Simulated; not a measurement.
The reference is Nb in the bcc (W type) structure (space group Im-3m, No. 229; a = 3.311 Å; relaxed with 0.1 eV smearing). Axes: x, y, z lie along the cube axes.

Method: PBE, PAW, cutoff 420 eV, no spin-orbit coupling.

Strains are applied to the cell and any free atomic positions relax.

One change was made to it. Results:

The energy stays essentially unchanged; the shortest interatomic distance drops by 0.0164 Å, from 2.868 Å to 2.851 Å.

**Question.** Which of these changes matches the shifts?
A. tensor shear ε_xy = +0.86 %
B. tensor shear ε_xy = +2.00 %
C. tensor shear ε_xy = +1.71 %
D. tensor shear ε_xy = +0.29 %

**Answer.** A, tensor shear ε_xy = +0.86 %. For comparison, the shortest interatomic distance in the other runs: tensor shear ε_xy = +1.71 % gives 2.835 Å; tensor shear ε_xy = +0.29 % gives 2.862 Å; tensor shear ε_xy = +2.00 % gives 2.830 Å.

Stability against distortions was not tested. The final runs are not spin-polarised.
